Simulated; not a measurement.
Al (fcc), cell Al32, begun in the crystal structure, held near 2 GPa [in the run: it stayed crystalline; mean temperature 299 K (target 300 K)]; MD at a mean temperature of 299 K and a mean pressure of 2.2 GPa, 3.1 ps sampled (in preparation the cell's shape was held), k-points: 2x2x2 mesh shifted by half a step, no spin polarisation or spin-orbit coupling.

Prepared at the same level. On the run's last frame a denser k-mesh moved the forces by 0.083 eV/Å rms, the static pressure by -0.46 GPa and the free energy by -58 meV/atom, which is about how far such values are converged. Warnings of the run: stress scf threshold loose, symmetry auto disabled.

Question: What coordination of Al (bonds up to Al-Al 3.46 Å); Al-Al-Al angle; first peak of g(r) does r2SCAN run with an electronic-structure code give?

Answer: 
- coordination of Al (bonds up to Al-Al 3.46 Å): 12.00 (12-fold 100 %)
- Al-Al-Al angle: mean 98°, spread 35°, most frequent near 58°
- first peak of g(r): 2.81 Å, height 7.2
